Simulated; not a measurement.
Base system: MgSe in the rock salt structure (space group Fm-3m, No. 225; a = 5.3913 Å). Axes: x, y, z lie along the cube axes.

Computed with LDA (PAW, no spin-orbit coupling).

Strains are applied to the cell and any free atomic positions relax.

One change was made to it. Results:

The shortest interatomic distance is still 2.696 Å; the band gap decreases by 0.153 eV, from 1.72 eV to 1.56 eV; the valence-band top at Γ (three highest levels, from the VBM) changes from 0.00, 0.00, 0.00 eV to 0.00, -0.12, -0.12 eV.

**Question.** Which of these changes matches the shifts?
(A) uniaxial strain ε_zz = +2.50 %
(B) uniaxial strain ε_zz = −2.50 %
(C) uniaxial strain ε_zz = +1.50 %

**Answer.** A, uniaxial strain ε_zz = +2.50 %. For comparison, the band gap in the other runs: uniaxial strain ε_zz = +1.50 % gives 1.62 eV; uniaxial strain ε_zz = −2.50 % gives 1.64 eV.

No phonon test of stability was made.
